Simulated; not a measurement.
The reference is BaZrO₃ in the cubic perovskite structure (space group Pm-3m, No. 221; a = 4.2272 Å). Axes: x, y, z lie along the cube axes.

The values are results of Kohn–Sham DFT with the PBE functional, run with PAW and 420 eV plane waves, without spin-orbit coupling, not measurements.

Strains are applied to the cell and any free atomic positions relax; under biaxial strain the out-of-plane vector relaxes too.

One change was made to it. Results:

The band gap decreases by 0.13 eV (3.18 eV → 3.05 eV); the pressure (mean of the normal stresses, compression positive) decreases by 1.872 GPa (0.01 GPa → -1.87 GPa); the shortest interatomic distance increases by 0.009 Å (2.114 Å → 2.123 Å).

Question: Which change produced these results?
(A) biaxial strain +1.00 %, plane normal [111], relaxed out of plane
(B) biaxial strain +2.00 %, plane normal [111], relaxed out of plane
(C) biaxial strain +0.50 %, plane normal [111], relaxed out of plane
(D) biaxial strain +1.50 %, plane normal [111], relaxed out of plane
(E) biaxial strain +2.50 %, plane normal [111], relaxed out of plane

Answer: A, biaxial strain +1.00 %, plane normal [111], relaxed out of plane. For comparison, the band gap in the other runs: biaxial strain +1.50 %, plane normal [111], relaxed out of plane gives 2.99 eV; biaxial strain +2.50 %, plane normal [111], relaxed out of plane gives 2.86 eV; biaxial strain +2.00 %, plane normal [111], relaxed out of plane gives 2.92 eV; biaxial strain +0.50 %, plane normal [111], relaxed out of plane gives 3.12 eV.

No phonon test of stability was made.
